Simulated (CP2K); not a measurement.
CP2K run on CdSe (P6_3mc, 8 atoms in the cell): self-consistent single point.

Method: PBE, GPW, TZVP-MOLOPT-SR-GTH basis, GTH-PBE potentials (GTH_POTENTIALS) (CP2K).

The change in words: lattice scaled by 0.98. Reference geometry:
```xyz
8
Lattice="4.4068 0.0000 0.0000 -2.2034 3.8164 0.0000 0.0000 0.0000 14.4267" Properties=species:S:1:pos:R:3 pbc="T T T"
Cd     0.0000     0.0000     0.0000
Cd     0.0000     0.0000     7.2133
Cd     2.2034     1.2721    10.8226
Cd     0.0000     2.5443     3.6093
Se     0.0000     0.0000    11.7168
Se     0.0000     0.0000     4.5034
Se     2.2034     1.2721     8.1264
Se     0.0000     2.5443     0.9131
```

Reference input (self-consistent single point, DFT PBE, GPW, TZVP-MOLOPT-SR-GTH basis, GTH-PBE potentials (GTH_POTENTIALS)): CUTOFF = 500 Ry; REL_CUTOFF = 50 Ry; SMEAR/METHOD = FERMI_DIRAC; ELECTRONIC_TEMPERATURE = 1160.45 K; KPOINTS/SCHEME = MONKHORST-PACK 4 4 1; GAMMA_CENTERED = T; XC_FUNCTIONAL = PBE; Cd/BASIS_SET = TZVP-MOLOPT-SR-GTH-q12; Cd/POTENTIAL = GTH-PBE-q12; Se/BASIS_SET = TZVP-MOLOPT-SR-GTH-q6; Se/POTENTIAL = GTH-PBE-q6; METHOD = GPW. This run's input differs from it in these lines:

```diff
@@ -64,5 +64,5 @@
     &CELL
-      A 4.40677700 0.00000000 0.00000000
-      B -2.20338900 3.81638100 0.00000000
-      C 0.00000000 0.00000000 14.42665900
+      A 4.31864100 0.00000000 0.00000000
+      B -2.15932100 3.74005300 0.00000000
+      C 0.00000000 0.00000000 14.13812600
       PERIODIC XYZ
```

Log, with long lists cut:

```
 SCF WAVEFUNCTION OPTIMIZATION

  Step     Update method      Time    Convergence         Total energy    Change
     1 NoMix/Diag. 0.30E+00      -     1.68521171      -222.4172704726 -2.22E+02
     2 Broy./Diag. 0.30E+00      -     0.03139563      -222.0235261123  3.94E-01
     3 Broy./Diag. 0.30E+00      -     0.11401958      -222.0777833494 -5.43E-02
     4 Broy./Diag. 0.30E+00      -     0.00233318      -222.1422381064 -6.45E-02
     5 Broy./Diag. 0.30E+00      -     0.00414950      -222.2367886744 -9.46E-02
     6 Broy./Diag. 0.30E+00      -     0.00151460      -222.2366647269  1.24E-04
   [... 13 lines left out ...]
    20 Broy./Diag. 0.30E+00      -     0.00000136      -222.1767474939  7.13E-06
    21 Broy./Diag. 0.30E+00      -     0.00000011      -222.1767466700  8.24E-07
    22 Broy./Diag. 0.30E+00      -     0.00000023      -222.1767484634 -1.79E-06
    23 Broy./Diag. 0.30E+00      -     0.00000009      -222.1767491226 -6.59E-07
  *** SCF run converged in    23 steps ***

  Overlap energy of the core charge distribution:               0.00000000598305
  Self energy of the core charge distribution:               -375.08047607838006
  Core Hamiltonian energy:                                    114.47428398674131
  Hartree energy:                                              73.29174082324056
  Exchange-correlation energy:                                -34.86195293129762
  Electronic entropic energy:                                  -0.00034492880488
  Fermi energy:                                                 0.11922434076210

  Total energy:                                              -222.17674912261464
  Total energy (extrapolated to T->0):                       -222.17657665821218

                     Mulliken Population Analysis

   [... lines left out ...]

 STRESS| Analytical stress tensor [bar]
 STRESS|                        x                   y                   z
 STRESS|      x        2.80613264778E+04  -1.19480571015E-02  -2.26328758994E-09
 STRESS|      y       -1.19480571015E-02   2.80612046528E+04   2.46294893682E-04
 STRESS|      z       -2.26328758994E-09   2.46294893682E-04   2.43651161237E+04
 STRESS| 1/3 Trace                                             2.68292157514E+04
```

The run converged in 23 iterations. Against the reference run the free energy goes up by 12.3 meV/atom, the pressure goes from -0.30 to 2.68 GPa, the largest force goes from 0.084 to 0.102 eV/Å and the gap on the mesh goes from 0.452 to 0.578 eV.

The starting cell was generated: these elements placed on a structure prototype, without a prior relaxation; it need not be a known phase or ordering of this composition. Its lattice was rescaled by a random factor within 2.5 % of one. For this run, on top of that: lattice scaled by 0.98. Values carry the incompleteness of an atom-centred basis.

Cost on one core of a shared machine: roughly 70 s.
